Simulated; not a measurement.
CuI is taken in the hexagonal space group P6₃mc (No. 186), the wurtzite structure, Pearson symbol hP4. Conventional cell: a = b = 4.1868 Å, c = 6.8977 Å, α = β = 90.00°, γ = 120.00°. Cu on 2b has 4 I at 2.569–2.572 Å (tetrahedral). I on 2b sees 4 Cu at 2.569–2.572 Å (tetrahedral). (Neighbours: up to the widest gap in distance over summed covalent radii, below 1.35, at either atom; cation-cation and far metal-metal contacts left out.)

Levels: band masses from the program with PBEsol with spin-orbit coupling, rigid bands; dielectric response from the program with LDA.

How strongly do carriers couple to polar optical modes here, and what mobility does that allow at 300 K?

electrons: mass 0.151 mₑ, α = 0.150, about 1840 cm²/(V·s) by the iterated Boltzmann equation for weak coupling (ε∞ 6.7, static ε 7.4, LO 21 meV).

Model: isotropic Fröhlich coupling of one parabolic band to one effective longitudinal optical (LO) phonon, from the dielectric constants and phonon modes at the zone centre, chosen so that α equals the sum over the polar modes. Acoustic, nonpolar, intervalley and impurity scattering are left out, and they lower the mobility further; with several valleys or bands the averaged mass is a rough stand-in. Semilocal functionals tend to overestimate ε∞, which makes α low and the mobility high.

Formula and space group known from diffraction (Crystallography Open Database), not checked to be the room-temperature form: CuI (P6_3mc).
